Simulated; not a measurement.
## A computed series for Mg2Sn: response to strain

The parent structure is Mg2Sn (space group Fm-3m, No. 225; a = 6.664 Å; relaxed with 0.1 eV smearing).

Strains are applied to the cell and any free atomic positions relax.

Level of theory: LDA, without spin-orbit coupling.

Candidates:
(a) isotropic strain −3.00 %
(b) isotropic strain −0.50 %
(c) isotropic strain +2.50 %
(d) isotropic strain +1.00 %
(e) isotropic strain −2.50 %

Notes on the quantities. energy relative to the base: free energy F.

**Question.** Order them by energy relative to the base, highest first.

**Answer.** (a) isotropic strain −3.00 % (+32 meV/atom), (e) isotropic strain −2.50 % (+22 meV/atom), (c) isotropic strain +2.50 % (+18 meV/atom), (d) isotropic strain +1.00 % (+3.1 meV/atom), (b) isotropic strain −0.50 % (+0.8 meV/atom)

Stability against distortions was not tested.
